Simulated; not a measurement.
Input:

```yaml
crystal:
  lattice:
    - [2.03786, -5.79125, 0.00000]
    - [2.03786, 5.79125, 0.00000]
    - [0.00000, 0.00000, 4.20387]
  atoms:
    - { symbol: Pb, position: [0.87484, 0.12516, 0.75000] }
    - { symbol: Pb, position: [0.12516, 0.87484, 0.25000] }
    - { symbol: S, position: [0.64323, 0.35677, 0.75000] }
    - { symbol: S, position: [0.35677, 0.64323, 0.25000] }
```

No spin polarisation.

Level of theory: r2SCAN+rVV10/PAW, no SOC. Γ-centred 9×9×8 mesh, Fermi–Dirac width 0.05 eV.

Predict the smallest direct gap, pressure, band gap and electron mass.

The smallest direct gap comes out as 1.43 eV and the pressure (mean of the normal stresses, compression positive) is 1.94 GPa. The band gap is 1.19 eV and the electron mass comes out as 1.7 mₑ along x, 0.083 mₑ along y, 0.97 mₑ along z (Cartesian axes; off the special points). The valence band maximum was found at a point of the k-mesh, so the true gaps can be somewhat smaller.

Spin-orbit coupling, missing from the scalar runs, can matter with Pb. The cells carry an imposed strain or load. Effective masses come from finite differences of ±0.01 Å⁻¹. No phonon test of stability was made. The cell was made from PbS (space group Cmcm, No. 63; a cell from a computed database, its experimental status unchecked) by this change: isotropic strain −1.30 %. This is not the structure that PbS has at room temperature and ambient pressure.
